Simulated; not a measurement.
Cell of CaF2-ML on WTe2 (WTe2 trigonal-prismatic (1H), a metastable form; the planes next to the gap being Te below and F above; facing F atop Te, held by symmetry; CaF2-ML a predicted or substrate-bound sheet, here free; layers strained to one cell), atoms relaxed in a fixed cell:

```
CELL_PARAMETERS angstrom
      3.51016     0.00000     0.00000
     -1.75508     3.03989     0.00000
      0.00000     0.00000    26.62000
ATOMIC_POSITIONS crystal
  Te 0.66667 0.33333 0.31143
  W  0.33333 0.66667 0.38030
  Te 0.66667 0.33333 0.44916
  F  0.66667 0.33333 0.61423
  Ca 0.33333 0.66667 0.65201
  F  0.00000 0.00000 0.68978
```

These are PBE (plane waves to 420 eV, PAW) values and carry that method's errors. Spin–orbit coupling is left out, and so is any dispersion term, also in the relaxation, so the layers sit too far apart. Its k-point mesh 9×9×1, Fermi–Dirac width 0.01 eV. A dipole correction is on.

Task: Give the plane-averaged electrostatic potential energy of an electron along the normal (the smooth PAW potential), about its mean over the cell, from 5 Å under the lowest atom to 5 Å over the highest.

Result: 
```
z (Å) | V (eV)
    3.401 | ############################## 3.38
    3.697 | ############################## 3.38
    4.141 | ############################## 3.38
    4.437 | ############################## 3.38
    4.732 | ############################## 3.38
    5.028 | ############################## 3.37
    5.472 | ############################## 3.35
    5.768 | ############################## 3.32
    6.063 | ############################## 3.25
    6.359 | ############################## 3.08
    6.803 | ############################ 2.34
    7.099 | ########################## 1.00
    7.394 | ##################### -2.22
    7.838 | ################# -4.30
    8.134 | ###################### -1.67
    8.430 | ###################### -1.63
    8.725 | ################# -4.81
    9.169 | ############## -6.15
    9.465 | ########### -8.02
    9.761 | #### -12.38
   10.056 |  -14.93
   10.500 | #### -12.19
   10.796 | ############ -7.84
   11.092 | ############## -6.15
   11.535 | ################# -4.67
   11.831 | ###################### -1.53
   12.127 | ###################### -1.77
   12.423 | ################# -4.39
   12.866 | ##################### -2.04
   13.162 | ########################## 1.09
   13.458 | ############################ 2.37
   13.754 | ############################# 2.94
   14.197 | ############################## 3.24
   14.493 | ############################## 3.30
   14.789 | ############################## 3.29
   15.085 | ############################## 3.20
   15.528 | ############################# 2.60
   15.824 | ######################### 0.12
   16.120 | ################## -3.89
   16.564 | ############ -7.57
   16.859 | ######### -9.22
   17.155 | ###### -11.27
   17.451 | ##### -11.96
   17.895 | ########## -9.01
   18.190 | ############ -7.33
   18.486 | ################ -5.05
   18.782 | ###################### -1.40
   19.226 | ############################# 2.69
   19.521 | ############################## 3.14
   19.817 | ############################## 3.29
   20.261 | ############################## 3.36
   20.557 | ############################## 3.37
   20.852 | ############################## 3.37
   21.148 | ############################## 3.37
   21.592 | ############################## 3.37
   21.888 | ############################## 3.37
   22.183 | ############################## 3.37
   22.479 | ############################## 3.37
   22.923 | ############################## 3.37
   23.219 | ############################## 3.37
```
